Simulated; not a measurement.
Here is the system:

```
Mg2Si
1.0
    4.30416     0.00000     0.00000
    2.15208     3.72751     0.00000
    2.15208    -1.24250     3.71960
Si Mg
1 2
Direct
  0.00000   0.00000   0.00000
  0.50384   0.24808   0.74423
  0.49616   0.75192   0.25577
```

No spin polarisation.

A single point on Mg2Si with a change (biaxial strain −3.77 %, plane normal [111], relaxed out of plane), its geometry relaxed with PBEsol.

Method: r2SCAN/PAW, spin-orbit coupling left out, earlier PAW set. Settings: 13×13×13 k-points, 0.05 eV Fermi–Dirac smearing.

### Question
Predict the gap character, band gap and pressure.

### Answer
The gap character is indirect, Γ → F, the band gap is 0.12 eV and the pressure is 4.5 GPa.

Single points use the geometry relaxed with PBEsol. Stability against distortions was not tested. The cell was made from Mg2Si (space group Fm-3m, No. 225) by this change: biaxial strain −3.77 %, plane normal [111], relaxed out of plane. A zero or small gap of Mg2Si can be the functional's error rather than a property of the material.
